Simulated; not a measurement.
**A short convergence ladder for BaGaSnH (P3m1, 4 atoms in the cell)**

```
CELL_PARAMETERS angstrom
      4.63239     0.00000     0.00000
     -2.31619     4.01176     0.00000
      0.00000     0.00000     5.42507
ATOMIC_POSITIONS crystal
  Ba 0.33333 0.66667 0.00907
  Ga 0.00000 0.00000 0.41329
  Sn 0.66667 0.33333 0.54075
  H  0.00000 0.00000 0.08981
```

Base method: LDA (PW92), default PAW files made with PBE (plane waves).

Base settings: basis.ecutwfc = 420 eV; kpoints.mp_grid.grid = 6 6 5; hamiltonian.xc = lda; hamiltonian.pseudopotentials = {kind: paw} (the program's default PAW files); scf.occupations.method = fermi_dirac; scf.occupations.width = 0.1 eV.

**The width of Fermi-Dirac smearing**

The mesh stays at the base's, so the ladder's end is converged at best in this setting alone.

Only quantities that move along the ladder and can be compared are tabulated.

| scf.occupations.width | free energy less the last step's (meV/atom) | pressure (GPa) | largest difference of a force vector from the last step's (eV/Å) |
|---|---|---|---|
| 1 eV | -559.70 | -0.35 | 0.141 |
| 0.5 eV | -87.57 | -3.27 | 0.157 |
| 0.2 eV | -4.21 | -4.16 | 0.030 |
| 0.02 eV | 0.00 | -4.29 | 0.000 |

Widest scf.occupations.width that holds the forces within 0.02 eV/Å: not settled: the last two steps still differ by 0.030 eV/Å, over half the tolerance, so the ladder does not show it.

Widest scf.occupations.width that holds the free energy within 5 meV/atom: not settled: the last two steps still differ by 4.2 meV/atom, over half the tolerance, so the ladder does not show it.

Widest scf.occupations.width that holds the pressure within 0.5 GPa of the last step, with all finer ones: 0.2 eV; the step before is off by 1.0 GPa.

On the base run: the starting cell comes from a database of computed structures (which also holds hypothetical and non-ambient phases and stackings), without a prior relaxation at this level. Its lattice was rescaled by up to half a per cent. One atom was moved a little off its site on purpose. In the base run, with a pressure of about -4 GPa the cell is away from its equilibrium volume at this level. The program's pressure includes its estimate of the finite-basis (Pulay) stress.

Keys are those of the program.
